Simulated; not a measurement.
Consider TlCl in the CsCl type structure (space group Pm-3m, No. 221; a = 3.900 Å). Axes: x, y, z lie along the cube axes.

Computed with PBE (PAW, spin-orbit coupling left out).

Modification: uniaxial strain ε_zz = +3.00 %, all other strain components held at zero; the atoms relax in the strained cell.

### Question
Predict the stress tensor and what it implies for the stiffness.

### Answer
Stress of the strained cell less that of the base (GPa, compression positive):
```
  -0.35    0.00    0.00
   0.00   -0.35    0.00
   0.00    0.00   -1.13
```

Then −Δσ_ii/ε with ε = 0.0300 gives secant stiffness values (nonlinear terms included at this strain): C33 ≈ 38 GPa, C13 ≈ 12 GPa and C23 ≈ 12 GPa.

Stability against distortions was not tested.
